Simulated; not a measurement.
A structure of (SrTiO3)5/(PbTiO3)1 cubic perovskite (001) superlattice on SrTiO3 (PbTiO3 held in this type, which need not be the stable form; untilted and non-polar, as the cell's symmetry holds it, where a distortion can lie lower) off equilibrium:

```xyz
30
Lattice="3.9365 0.0000 0.0000 0.0000 3.9365 0.0000 0.0000 0.0000 23.6698" Properties=species:S:1:pos:R:3 pbc="T T T"
Sr     0.0000     0.0000     0.0000
O      1.9682     1.9682     0.0000
Ti     1.9682     1.9682     1.9682
O      1.9682     0.0000     1.9682
O      0.0000     1.9682     1.9682
Sr     0.0000     0.0000     3.9365
O      1.9682     1.9682     3.9365
Ti     1.9682     1.9682     5.9047
O      1.9682     0.0000     5.9047
O      0.0000     1.9682     5.9047
Sr     0.0000     0.0000     7.8730
O      1.9682     1.9682     7.8730
Ti     1.9682     1.9682     9.8412
O      1.9682     0.0000     9.8412
O      0.0000     1.9682     9.8412
Sr     0.0000     0.0000    11.8094
O      1.9682     1.9682    11.8094
Ti     1.9682     1.9682    13.7777
O      1.9682     0.0000    13.7777
O      0.0000     1.9682    13.7777
Sr     0.0000     0.0000    15.7459
O      1.9682     1.9682    15.7459
Ti     1.9682     1.9682    17.7141
O      1.9682     0.0000    17.7141
O      0.0000     1.9682    17.7141
Pb     0.0000     0.0000    19.7079
O      1.9682     1.9682    19.7079
Ti     1.9682     1.9682    21.7016
O      1.9682     0.0000    21.7016
O      0.0000     1.9682    21.7016
```

The numbers are results of PBE (plane waves to 420 eV, PAW), not measurements. Spin–orbit coupling is left out; the runs are not spin-polarised. Its k-point mesh 6×6×1, Fermi–Dirac width 0.01 eV.

Q: What forces act on the atoms (eV/Å, in the order given), and what is the pressure?

A: 
```csv
atom,Fx,Fy,Fz
Sr1,0.000,0.000,-0.054
O2,0.000,0.000,-0.033
Ti3,0.000,0.000,0.005
O4,0.000,0.000,0.002
O5,0.000,0.000,0.002
Sr6,0.000,0.000,-0.001
O7,0.000,0.000,-0.002
Ti8,0.000,0.000,0.000
O9,0.000,0.000,0.000
O10,0.000,0.000,0.000
Sr11,0.000,0.000,0.000
O12,0.000,0.000,0.000
Ti13,0.000,0.000,0.000
O14,0.000,0.000,0.000
O15,0.000,0.000,0.000
Sr16,0.000,0.000,0.001
O17,0.000,0.000,0.002
Ti18,0.000,0.000,-0.005
O19,0.000,0.000,-0.002
O20,0.000,0.000,-0.002
Sr21,0.000,0.000,0.054
O22,0.000,0.000,0.033
Ti23,0.000,0.000,0.304
O24,0.000,0.000,-0.253
O25,0.000,0.000,-0.253
Pb26,0.000,0.000,0.000
O27,0.000,0.000,0.000
Ti28,0.000,0.000,-0.304
O29,0.000,0.000,0.253
O30,0.000,0.000,0.253
```

Pressure: 0.32 GPa.
